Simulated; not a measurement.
## How far PBE and PBEsol part for hypothetical P4_2/mnm AlN, pressure 0.3 GPa

Base system: AlN (space group P4_2/mnm, No. 136; a = 5.3295 Å, c = 3.1219 Å; a hypothetical phase, not in the database extracts checked).

(Cell as relaxed with PBE.)

Levels (PAW): PBE (420 eV, without spin-orbit coupling); PBEsol (420 eV, spin-orbit coupling left out).

Each level relaxes its own structure.

| base | PBE | PBEsol |
|---|---|---|
| volume per atom | 11.08 Å³ | 10.89 Å³ |
| lattice parameter a | 533.0 pm | 529.4 pm |
| band gap | 3.73 eV | 3.75 eV |

Perturbation: cell and atoms relaxed at a pressure of 0.3 GPa.

```tsv
quantity	PBE	PBEsol
band gap	3.74 eV	(withheld)
lattice parameter a	532.6 pm	(withheld)
electron mass	0.33 mₑ along c, 0.31 mₑ across (at Γ)	(withheld)
```

### Question
Predict the PBEsol column.

### Answer

- band gap, PBEsol: 3.76 eV
- lattice parameter a, PBEsol: 529.1 pm
- electron mass, PBEsol: 0.35 mₑ along c, 0.32 mₑ across (at Γ)

PBE's band gap lies 0.02 eV below PBEsol's; PBE's lattice parameter a lies 3.5 pm above PBEsol's (0.7 %). Neither level is exact; PBEsol is the comparison here, not a measurement.

Load acts through the strain it causes; cell and atoms are relaxed under it. Masses are band curvatures over ±0.01 Å⁻¹ around the edge. No phonon test of stability was made.
